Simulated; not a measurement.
Unnamed-code run on PdRh (R-3m, 2 atoms in the cell): self-consistent single point.

Level of theory: PBEsol with spin-orbit coupling, PAW files made with PBE (plane waves; the unnamed code).

```xyz
2
Lattice="1.3566 0.7832 4.4215 -1.3566 0.7832 4.4215 0.0000 -1.5665 4.4215" Properties=species:S:1:pos:R:3 pbc="T T T"
Pd     0.0000     0.0000     0.0000
Rh     0.0000     0.0000     6.6323
```

Reference input (self-consistent single point, DFT, PBEsol, plane waves, PAW files made with PBE): basis.ecutwfc = 420 eV; kpoints.mp_grid.grid = 14 14 14; hamiltonian.xc = pbesol; hamiltonian.pseudopotentials = {kind: paw} (the program's default PAW files); scf.occupations.method = gaussian; scf.occupations.width = 0.05 eV. This run's input differs from it in these lines:

Unnamed-code input:
```diff
@@ -14,3 +14,6 @@
   xc: pbesol
-  pseudopotentials: { paw: { folder: ./paw }, kind: paw }
+  pseudopotentials: { paw: { folder: ./paw }, kind: paw_fr }
+magnetization:
+  noncollinear: true
+  spin_orbit: true
 scf:
```

The program printed (abridged):

```
SCF iter   1: F=—  HF=-13252.319235 eV  |F-HF|=—  |Δ(HF+E_count)|=         —  Δρ=2.35e-1  dr2=2.70e1  dr2_m=0.00e0 (ungated)  ethr=3.10e-3  |M|=0.00e0 ∫|m|=0.00e0 μB  |m|>n=0.0e0 m-floor=0.0e0 τ_xc=0.0e0  β_m=0.30  ⟨swp⟩=8.0  Hψ=31320  notcnv=0  defer=60
all-band conjugate gradients solve this SCF's bands
preconditioner: auto → none
   [... lines left out ...]
SCF iter   9: F=—  HF=-13249.136797 eV  |F-HF|=—  |Δ(HF+E_count)|=   1.14e-6  Δρ=3.17e-5  dr2=3.48e-7  dr2_m=0.00e0 (ungated)  ethr=5.16e-8  |M|=0.00e0 ∫|m|=0.00e0 μB  |m|>n=0.0e0 m-floor=0.0e0 τ_xc=0.0e0  β_m=0.83  ⟨swp⟩=1.0  Hψ=5901  notcnv=0  defer=874
SCF iter  10: F=-13249.136797 eV  HF=-13249.136797 eV  |F-HF|=1.77e-8  |Δ(HF+E_count)|=   1.11e-8  Δρ=1.32e-5  dr2=2.28e-8  dr2_m=0.00e0 (ungated)  ethr=2.86e-10  |M|=0.00e0 ∫|m|=0.00e0 μB  |m|>n=0.0e0 m-floor=0.0e0 τ_xc=0.0e0  ⟨swp⟩=9.6  Hψ=23851  notcnv=0
SCF 1 converged in 10 iterations: F = -13249.136797 eV  dr2 = 2.28e-8
Magnetization: |M| = 0.0000 μB,  M = (+0.0000, +0.0000, +0.0000) μB
Absolute magnetization: 0.0000 μB (∫|m|)
  site 0: m = (+0.0000, +0.0000, +0.0000) μB, |m| = 0.0000 μB  (R = 1.12 Å)
  site 1: m = (+0.0000, +0.0000, +0.0000) μB, |m| = 0.0000 μB  (R = 1.12 Å)
Free energy (F): -13249.136797 eV
Internal energy: -13249.132025 eV  (E = F + TS)
E sigma→0 (E₀):  -13249.134411 eV
Entropy (-TS):   -0.004772 eV (-2.386 meV/atom)
Fermi energy:    21.209561 eV
--- Forces (eV/Å), atoms counted from 1 ---
  atom   1  Pd    -0.00000000     0.00000000     0.00000000
  atom   2  Rh     0.00000000     0.00000000     0.00000000
--- Stress (GPa, compression-positive) ---
       -1.398712       0.000000       0.000000
        0.000000      -1.398712      -0.000000
        0.000000      -0.000000      -1.162639
  P = ⅓ Tr σ = -1.3200 GPa (-13.200 kbar)
  The stress holds the Pulay correction. Without it, at fixed plane waves, as pw.x and ABINIT print it: P = -1.4675 GPa
```

The run converged in 10 iterations. No starting moment was set, so the run was held non-magnetic: its zero moments are imposed, not found. Against the reference run the pressure goes from -1.46 to -1.32 GPa. Without the Pulay correction it goes from -1.53 to -1.47 GPa, so over half of the shift comes from that correction, and the size of the spin-orbit effect on the pressure isn't settled at this cutoff.

The starting cell comes from a database of computed structures (which also holds hypothetical and non-ambient phases and stackings), without a prior relaxation at this level. Its lattice was rescaled by a random factor within 2.5 % of one. The unnamed code's pressure includes its estimate of the finite-basis (Pulay) stress.

Cost on one core of a shared machine: roughly 30 s.
